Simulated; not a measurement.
# What strain tensor (xx, yy, zz, yz, xz, xy) = (+2.16, −1.98, −1.74, +0.76, +0.69, +0.30) % does to GaP

Take GaP in the zinc blende structure (space group F-43m, No. 216; a = 5.506 Å) as the base. Axes: x, y, z lie along the cube axes.

It is then changed as follows: the symmetric strain tensor [0.0216 0.0030 0.0068; 0.0030 -0.0198 0.0076; 0.0068 0.0076 -0.0174]; the atoms relax in the strained cell.

Level of theory: PBE, PAW, cutoff 420 eV, scalar-relativistic without spin-orbit coupling. k-mesh 10×10×10 (Γ-centred); smearing 0.05 eV (Fermi–Dirac).

```csv
quantity,base,changed,shift
space group,F-43m (No. 216),P1 (No. 1),–
shortest interatomic distance,2.384 Å,2.364 Å,-0.020 Å
energy relative to the base (free energy F),0 meV/atom,+8.6 meV/atom,+8.6 meV/atom
"pressure (mean of the normal stresses, compression positive)",0.01 GPa,1.28 GPa,+1.27 GPa
band gap,1.58 eV,1.33 eV,-0.25 eV
gap character,direct at Γ,"indirect, Γ → Γ–V (87 % along)",–
smallest direct gap,1.58 eV,1.53 eV,-0.044 eV
"valence-band top at Γ (three highest levels, from the VBM)","0.00, 0.00, 0.00 eV","0.00, -0.12, -0.32 eV",–
"valley order (the lowest conduction-band minima on the path, energy above the VBM, named in the base's zone)","Γ 1.58 eV; L along ⟨111⟩ 1.58 eV; a point along ⟨100⟩, about 1.0 Å⁻¹ from Γ 1.64 eV","a point along [010], about 1.0 Å⁻¹ from Γ 1.33 eV; L along [11-1] 1.34 eV; a point along [001], about 1.0 Å⁻¹ from Γ 1.37 eV; L along [1-1-1] 1.41 eV; Γ 1.53 eV",–
"stress (xx, yy, zz, yz, xz, xy; compression positive)",–,"(-0.82, 2.40, 2.26, -1.06, -0.88, -0.39) GPa",–
```

Final structure:

```
GaP
1.0
    0.02712     2.71943     2.72604
    2.83134     0.02918     2.72397
    2.82074     2.70677     0.03978
P Ga
1 1
Cartesian
  4.26509   4.09665   4.11949
 -0.00569  -0.00512  -0.00215
```

No phonon test of stability was made. The real GaP has an indirect gap at ambient pressure; PBE orders its close-lying valleys differently. Labels are those of the standard path for the cell's own space group.
